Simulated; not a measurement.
**Ti on the 1x1 (100) surface of rock-salt TiC (cut with top plane C + Ti), one in a 2x2 cell, started at the site 'top C'**

Host crystal: rock-salt TiC, a metal or without a clear band gap (PBE).

All values below come from PBE (plane waves to 420 eV, PAW).

Set-up: 33 atoms, 6.6 Å thick at the start under the adsorbate (thin: gaps and levels are the slab's own); mesh 5x5x1; 0.1 eV smearing; dipole correction on; 16 atoms held, the rest relaxed; held to the start's symmetry, so lower structures may exist; spin-polarised, no spin-orbit, no U, no dispersion correction. At the end it is bonded to C + 4 Ti. In PBE it is, or lies within 0.03 eV of, the lowest of the starts that converged.

```
Property                                                                                                                 Result
--------------------------------------------------------------------------------------  ---------------------------------------
adsorption energy against an atom of hcp Ti                                                                             1.89 eV
work function of the top face                                                                                           2.45 eV
change of the work function                                                                                            -2.00 eV
change of the step from the bottom to the top vacuum level, against the clean slab                                     -1.99 eV
energy released by relaxation                                                                                           1.06 eV
height of the binding atom over the mean of the host atoms within 0.3 Å of the top one                                  1.891 Å
magnetic moment of the cell                                                                                             1.38 μB
nearest host atoms of the binding atom                                                  C at 1.85 Å, Ti at 2.96 Å, Ti at 2.96 Å
largest move of a host atom                                                                                              0.06 Å
cost                                                                                             around 30 core-minutes (rough)
```

A negative adsorption energy means that the adsorbate is more stable on the surface than in its reference.
